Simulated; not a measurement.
## Ga(P,Sb): Ga$_{16}$P$_{13}$Sb$_{3}$

A 32-atom cell of Ga(P,Sb) started in the zinc blende structure, site fractions P 0.812, Sb 0.188, short-range order -0.09 among the nearest mixed sites of the first mixed sublattice (0 is random, a negative value favours unlike neighbours), space group C2 at the end.

The mixing enthalpy is taken against the end members in the zinc blende type, relaxed in the same cell and mesh.

Calculation: PBE (plane waves to 420 eV, PAW). Spin–orbit coupling is left out; with elements this heavy it can move edges by tenths of an eV. Its k-point mesh 3×3×3, Fermi–Dirac width 0.01 eV.

| Quantity | Result |
|---|---|
| volume per atom | 22.36 Å³ |
| Ga–P bonds (within 1.22 times the sum of covalent radii) | 2.406 Å on average, from 2.370 to 2.456 (52) |
| Ga–Sb bonds (within 1.22 times the sum of covalent radii) | 2.604 Å on average, from 2.589 to 2.616 (12) |
| mixing enthalpy per site of the mixed sublattice | 75 meV |
| departure of the mean lattice parameter from Vegard's line | under 0.15 %, inside the noise of the relaxations |
| PBE gap over the mesh and listed points off it | 0.75 eV |

```yaml
crystal:
  lattice:
    - [-5.63220, 5.63965, 5.63425]
    - [5.63220, -5.63965, 5.63425]
    - [5.62961, 5.63707, -5.63425]
  atoms:
    - { symbol: Ga, position: [0.01396, 0.24576, 0.74433] }
    - { symbol: Ga, position: [0.00503, 0.50295, 0.50456] }
    - { symbol: Ga, position: [0.01558, 0.74793, 0.24652] }
    - { symbol: Ga, position: [0.25404, 0.99707, 0.75099] }
    - { symbol: Ga, position: [0.00262, 0.00176, 0.00453] }
    - { symbol: Ga, position: [0.24838, 0.25047, 0.49544] }
    - { symbol: Ga, position: [0.23137, 0.47717, 0.22937] }
    - { symbol: Ga, position: [0.49780, 0.75200, 0.77063] }
    - { symbol: Ga, position: [0.24723, 0.74809, 0.99547] }
    - { symbol: Ga, position: [0.48227, 0.00211, 0.48008] }
    - { symbol: Ga, position: [0.49608, 0.25306, 0.24901] }
    - { symbol: Ga, position: [0.75141, 0.51907, 0.75348] }
    - { symbol: Ga, position: [0.48318, 0.48042, 0.98332] }
    - { symbol: Ga, position: [0.77203, 0.75219, 0.51992] }
    - { symbol: Ga, position: [0.75144, 0.01963, 0.25567] }
    - { symbol: Ga, position: [0.74710, 0.24986, 0.01668] }
    - { symbol: P, position: [0.24590, 0.49548, 0.99294] }
    - { symbol: P, position: [0.24776, 0.74976, 0.75241] }
    - { symbol: P, position: [0.24622, 0.00199, 0.49857] }
    - { symbol: P, position: [0.49484, 0.24484, 0.00000] }
    - { symbol: P, position: [0.24735, 0.24534, 0.24759] }
    - { symbol: P, position: [0.49470, 0.49814, 0.74771] }
    - { symbol: Sb, position: [0.49597, 0.74597, 0.50000] }
    - { symbol: P, position: [0.75253, 0.00295, 0.00706] }
    - { symbol: P, position: [0.49373, 0.00343, 0.24042] }
    - { symbol: Sb, position: [0.75226, 0.25378, 0.75241] }
    - { symbol: P, position: [0.75341, 0.49764, 0.50143] }
    - { symbol: P, position: [0.00518, 0.75518, 0.00000] }
    - { symbol: Sb, position: [0.75137, 0.74985, 0.24759] }
    - { symbol: P, position: [0.01301, 0.00331, 0.75958] }
    - { symbol: P, position: [0.00582, 0.25582, 0.50000] }
    - { symbol: P, position: [0.00043, 0.49699, 0.25229] }
```
